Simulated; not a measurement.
# NbAs with two functionals, isotropic strain −5.84 %

Take NbAs (space group I4_1md, No. 109; a = 3.474 Å, c = 11.749 Å; relaxed with 0.1 eV smearing) as the base.

(Cell as relaxed with PBE.)

Levels (PAW): PBE (420 eV, without spin-orbit coupling); r2SCAN (500 eV, no SOC).

Each level relaxes its own structure.

```
base                      PBE    r2SCAN
-------------------  --------  --------
volume per atom      17.72 Å³  17.59 Å³
lattice parameter a   3.474 Å   3.458 Å
band gap                 zero      zero
```

The change: the cell is scaled by 0.9416 in all directions; the atoms relax in the strained cell.

```json
[
 {"quantity": "energy relative to the base (free energy F)", "PBE": "+0.340 eV/atom", "r2SCAN": "[?]"},
 {"quantity": "pressure (mean of the normal stresses, compression positive)", "PBE": "43.8 GPa", "r2SCAN": "[?]"},
 {"quantity": "band gap", "PBE": "zero", "r2SCAN": "[?]"}
]
```

Task: What does r2SCAN give?

Result: 
- energy relative to the base (free energy F), r2SCAN: +0.355 eV/atom
- pressure (mean of the normal stresses, compression positive), r2SCAN: 46.0 GPa
- band gap, r2SCAN: zero

PBE's energy relative to the base lies 0.0151 eV/atom below r2SCAN's; PBE's pressure lies 2.2 GPa below r2SCAN's; the two agree on the band gap. Neither level is exact; r2SCAN is the comparison here, not a measurement.

No phonon test of stability was made. The final runs are not spin-polarised. NbAs is a semimetal, so the zero gap of the base is a property of the material; its Weyl points appear only with spin-orbit coupling, which is left out here.
